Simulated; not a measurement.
Structures of equal composition on the (111) surface of silicon (Si plane on top): (√3x√3)R30° Sn adatom at H3; (√3x√3)R30° Sn adatom at T4. The slabs share one bottom face, and each structure is named by its start. These are constructed structures in small cells; real faces may alloy, dewet or reconstruct in larger ones, and not all known structures of the face are among them. Slabs of about 13 Å, Fermi-Dirac smearing of 0.025 eV. Bottom of the slabs: H caps. Relaxed from the named starts with such symmetry as they have, on meshes of like density; energies extrapolated to zero smearing; spin only where a row says so; no spin-orbit coupling, no U. Brackets mark spin-polarised runs, whose order is one that fits the cell; their moments are per (√3x√3) cell, not per 1x1 cell. Where a second, spin-polarised start was run, the lower counts.

Method: r2SCAN, at the PBE geometry (plane waves to 500 eV, PAW).

Q: Rank these by energy per 1x1 cell (lowest first), as r2SCAN, at the PBE geometry gives it.

A: (√3x√3)R30° Sn adatom at T4 (0.000 eV [spin, 0.5 μB a cell], no gap on the mesh), (√3x√3)R30° Sn adatom at H3 (0.153 eV [spin, 0.5 μB a cell], no gap on the mesh)
